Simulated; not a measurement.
Base system: ZnS in the wurtzite structure (space group P6_3mc, No. 186).

```cif
data_S2Zn2
_chemical_formula_sum 'Zn2 S2'
_space_group_name_H-M_alt 'P 1'
_space_group_IT_number 1
_cell_length_a 3.84528
_cell_length_b 3.84528
_cell_length_c 6.30521
_cell_angle_alpha 90.000
_cell_angle_beta 90.000
_cell_angle_gamma 120.000
loop_
_space_group_symop_operation_xyz
  'x, y, z'
loop_
_atom_site_label
_atom_site_type_symbol
_atom_site_fract_x
_atom_site_fract_y
_atom_site_fract_z
_atom_site_occupancy
Zn1 Zn 0.33333 0.66667 0.00023 1
Zn2 Zn 0.66667 0.33333 0.50023 1
S1 S 0.33333 0.66667 0.37477 1
S2 S 0.66667 0.33333 0.87477 1
```

The values are results of PBE, PAW, 420 eV (no SOC), not measurements.

Strains are applied to the cell and any free atomic positions relax.

One change was made to it. Results:

| quantity | base | after |
|---|---|---|
| band gap | 2.08 eV | 2.00 eV |
| energy relative to the base (free energy F) | 0 meV/atom | +1.4 meV/atom |
| electron mass | 0.16 mₑ along c, 0.18 mₑ across (at Γ) | 0.15 mₑ along c, 0.17 mₑ across (at Γ) |
| pressure (mean of the normal stresses, compression positive) | 0.00 GPa | -1.20 GPa |

### Question
Name the change that was made.
A. isotropic strain +1.80 %
B. isotropic strain +2.40 %
C. isotropic strain +0.60 %
D. isotropic strain +1.20 %

### Answer
C, isotropic strain +0.60 %. For comparison, the band gap in the other runs: isotropic strain +1.20 % gives 1.92 eV; isotropic strain +1.80 % gives 1.85 eV; isotropic strain +2.40 % gives 1.77 eV.

Effective masses come from finite differences of ±0.01 Å⁻¹. Whether these cells are dynamically stable was not tested.
